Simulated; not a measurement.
# (CdO)4/(ZnS)2 wurtzite (10-10) superlattice on CdO (CdO and ZnS held in this type, which need not be the stable form)

A (10-10) superlattice of 4 layers of CdO and 2 of ZnS (both in the wurtzite type), in-plane lattice that of CdO; the cell holds Cd8O8Zn4S4 (CdO and ZnS held in this type, which need not be the stable form).

Calculation: PBE (plane waves to 420 eV, PAW). No spin–orbit coupling; PBE gaps are too small against experiment. Its k-point mesh 9×5×2, Fermi–Dirac width 0.01 eV.

* **period**: 19.68 Å
* **in-plane lattice vector**: 3.670 Å
* **strain of bulk ZnS held on this lattice, in plane and along the normal**: -4.57 and -8.06 %, then +5.69 %
* **PBE gap by band count, over the mesh and listed points off it**: 0.10 eV. This is no ordinary semiconductor gap: at Γ the lowest CdO-like conduction state lies below the top S-like valence state of ZnS and is filled (inverted bands), so the bands may still meet between the sampled points

```xyz
24
Lattice="3.6699 0.0000 0.0000 0.0000 5.7966 0.0000 0.0000 0.0000 19.6764" Properties=species:S:1:pos:R:3 pbc="T T T"
Cd     0.0000     0.0475     0.1035
O      0.0000     2.2697    -0.0983
Cd     1.8350     2.9599     0.9878
O      1.8350     5.1865     1.1496
Cd     1.8350     0.0710     3.2575
O      1.8350     2.3058     3.1132
Cd     0.0000     2.9642     4.1880
O      0.0000     5.1980     4.3040
Cd     0.0000     0.0659     6.4223
O      0.0000     2.2997     6.3063
Cd     1.8350     2.9692     7.3529
O      1.8350     5.2041     7.4971
Cd     1.8350     0.0616     9.6226
O      1.8350     2.2882     9.4608
Cd     0.0000     2.9458    10.5068
O      0.0000     5.1680    10.7086
Zn     0.0000    -0.2366    12.6417
S      0.0000     2.0577    12.8587
Zn     1.8350     2.6803    14.1108
S      1.8350     4.9628    13.9394
Zn     1.8350    -0.2179    16.1759
S      1.8350     2.0645    16.3473
Zn     0.0000     2.6617    17.6450
S      0.0000     4.9560    17.4279
```
